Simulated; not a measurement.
Run on a single sheet of SnSe, repeated across vacuum along z (P4/nmm, 4 atoms in the cell): zone-centre phonon calculation.

Level of theory: LDA (PW92), default PAW files made with PBE (plane waves).

```
SnSe
1.0
    4.29819     0.00000     0.00000
    0.00000     4.29819     0.00000
    0.00000     0.00000    11.02366
Sn Se
2 2
Direct
  0.50000   0.00000   0.37223
  0.00000   0.50000   0.62777
  0.50000   0.00000   0.61604
  0.00000   0.50000   0.38396
```

Reference input (self-consistent single point, DFT, LDA (PW92), plane waves, default PAW files made with PBE): basis.ecutwfc = 420 eV; kpoints.mp_grid.grid = 6 6 3; hamiltonian.xc = lda; hamiltonian.pseudopotentials = {kind: paw} (the program's default PAW files); scf.occupations.method = fermi_dirac; scf.occupations.width = 0.05 eV. This run's input differs from it in these lines:

Input:
```diff
@@ -14,3 +14,3 @@
 kpoints:
-  mp_grid: { grid: [6, 6, 3] }
+  mp_grid: { grid: [6, 6, 4] }
 hamiltonian:
@@ -19,7 +19,8 @@
 scf:
-  occupations: { method: fermi_dirac, width: 0.05 }
-output:
-  forces: true
-  eigenvalues: true
-  stress: true
+  occupations: { method: fixed }
+phonons:
+  method: dfpt
+  qmesh: [1, 1, 1]
+  dielectric: true
+  rigid_motions: translations
```

Log, with long lists cut:

```
SCF iter   1: F=—  HF=-22526.727788 eV  |F-HF|=—  |Δ(HF+E_count)|=         —  Δρ=3.96e-3  dr2=2.92e-2  ethr=1.77e-3  ⟨swp⟩=5.0  Hψ=6882  notcnv=0  defer=214
all-band conjugate gradients solve this SCF's bands
preconditioner: auto → Resta (q_TF=auto, 2.226 Å⁻¹)
SCF iter   2: F=—  HF=-22526.716887 eV  |F-HF|=—  |Δ(HF+E_count)|=   1.09e-2  Δρ=1.84e-3  dr2=5.07e-3  ethr=4.87e-5  ⟨swp⟩=2.3  Hψ=3053  notcnv=0  defer=224
   [... lines left out ...]
SCF iter   6: F=—  HF=-22526.715486 eV  |F-HF|=—  |Δ(HF+E_count)|=   4.13e-5  Δρ=1.34e-5  dr2=3.43e-7  ethr=6.67e-9  ⟨swp⟩=2.0  Hψ=3619  notcnv=0  defer=102
SCF iter   7: F=—  HF=-22526.715487 eV  |F-HF|=—  |Δ(HF+E_count)|=   1.10e-7  Δρ=4.78e-6  dr2=3.28e-8  ethr=5.71e-10  ⟨swp⟩=2.0  Hψ=3045  notcnv=0  defer=101
SCF iter   8: F=—  HF=-22526.715487 eV  |F-HF|=—  |Δ(HF+E_count)|=  6.88e-10  Δρ=5.68e-7  dr2=6.13e-10  ethr=5.47e-11  ⟨swp⟩=2.0  Hψ=3045  notcnv=0  defer=101
SCF iter   9: F=-22526.715487 eV  HF=-22526.715487 eV  |F-HF|=1.82e-11  |Δ(HF+E_count)|=  2.95e-10  Δρ=1.09e-7  dr2=2.11e-11  ethr=1.00e-12  ⟨swp⟩=14.3  Hψ=13715  notcnv=0
SCF 1 converged in 9 iterations: F = -22526.715487 eV  dr2 = 2.11e-11
DFPT response loops at Γ: preconditioner auto → none (the input reference at scf.mixing.eps_inf says where Resta's filter doesn't serve); β = 0.50 …
── the response to a field inside a basis, on 18×18×6 k-points: an SCF that follows is theirs, and a resumed run solves both again ──
Crystal: 4 atoms, lattice volume = 203.656 Å³
Bands: 31, of which v1, the nominal top of the filled ones, is band 30 counted from 1 (29 counted from 0)
k-points: 135 of 1944
Initial density: handed on by an earlier stage of this run
Initial wavefunctions: pseudopotential atomic-orbital guess (no wavefunctions were taken with the density)
Eigensolver: Dense (135 Hₖ)
   [... lines left out ...]
WARN: field response: ε∞ stands inside a basis, on 18×18×6 points …
WARN: on the 14×14×1 q-mesh 157 entries of the irreducible table, 4.469e0 modes per cell, the lowest at -158.03 cm⁻¹, stand at or below zero and are read as no …
Free energy (F): -22526.715487 eV
Fermi energy:    2.095626 eV
   [... lines left out ...]
  largest difference from the sums on the solved wave vectors: F 2.46e-1 eV, S 2.50e-4 and C_V 1.52e-4 eV/K
  zero-point energy: 0.070458 eV/cell   skipped modes (ω ≤ 0): 160, of them read as no rigid motion or as one in doubt …
```

The run converged, with 13 iterations over its two SCFs.

Summary of the result:
- Free energy E − TS (on the zero of these files) = -22526.7155 eV
- Top of the valence band (on the code's own zero) = 2.10 eV
- Gap on the k-point mesh = 1.47 eV
- Zone-centre frequencies (cm⁻¹; negative means imaginary) = -59, -59, 0, 0, 0, 22, 22, 57, 91, 91, 166, 192
- ε∞ of the sheet and its vacuum together, which changes with the cell's height (solved on 18×18×6 k-points; xx, yy, zz) = 16.3, 16.3, 1.98
- Born charges (mean of the diagonal, e; in the plane they are far larger than across it) = Sn 3.84, Sn 3.84, Se -3.84, Se -3.84

The starting cell comes from a database of computed structures (which also holds hypothetical and non-ambient phases and stackings), without a prior relaxation at this level. Its lattice was rescaled by up to half a per cent. Forces of up to 0.30 eV/Å remain on the atoms, so the soft modes, the imaginary pair included, can shift on relaxation. The frequencies listed for the zone centre hold no LO-TO term. The log's zero-point energy and its mode at -158 cm⁻¹ are interpolated from force constants solved at the zone centre alone, with many modes left out of the sum, and are no usable results for this sheet.

Cost on one core of a shared machine: roughly 8 min.
